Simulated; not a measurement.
The reference is ZnSe in the zinc blende structure (space group F-43m, No. 216; a = 5.733 Å). Axes: x, y, z lie along the cube axes.

Level of theory: DFT with PBE, PAW potentials and a 420 eV plane-wave cutoff, no spin-orbit coupling.

Base values:

- Electron mass = 0.090 mₑ (at Γ)
- Pressure = 0.00 GPa

The change: uniaxial strain ε_zz = −1.00 %, all other strain components held at zero; the atoms relax in the strained cell.

Question: Predict the new electron mass and pressure.

Answer: The electron mass becomes 0.091 mₑ (at Γ) (base: 0.090 mₑ (at Γ)); the pressure (mean of the normal stresses, compression positive) goes from zero to 0.58 GPa.

The levels and masses belong to the bands next to the band gap. Effective masses come from finite differences of ±0.01 Å⁻¹. Whether these cells are dynamically stable was not tested.
